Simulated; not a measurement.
A structure of AlN-ML on MoS2 (MoS2 trigonal-prismatic (1H); with S of the lower layer towards Al/N of the upper; AlN-ML a predicted or substrate-bound sheet, here free; layers strained to one cell) off equilibrium:

```xyz
5
Lattice="3.1540 0.0000 0.0000 -1.5770 2.7314 0.0000 0.0000 0.0000 24.4700" Properties=species:S:1:pos:R:3 pbc="T T T"
S      1.5770     0.9105     9.0000
Mo     0.0000     1.8210    10.5600
S      1.5770     0.9105    12.1200
Al     1.5770     0.9105    15.4700
N      0.0000     1.8210    15.4700
```

Method: PBE (plane waves to 420 eV, PAW). Spin–orbit coupling is left out; the runs are not spin-polarised. Its k-point mesh 12×12×1, Fermi–Dirac width 0.01 eV. A dipole correction is on.

Task: What forces act on the atoms (eV/Å, in the order given)?

Result: 
| atom | Fx | Fy | Fz |
|---|---|---|---|
| S1 | 0.000 | 0.000 | -0.246 |
| Mo2 | 0.000 | 0.000 | -0.006 |
| S3 | 0.000 | 0.000 | 0.279 |
| Al4 | 0.000 | 0.000 | -0.138 |
| N5 | 0.000 | 0.000 | 0.110 |
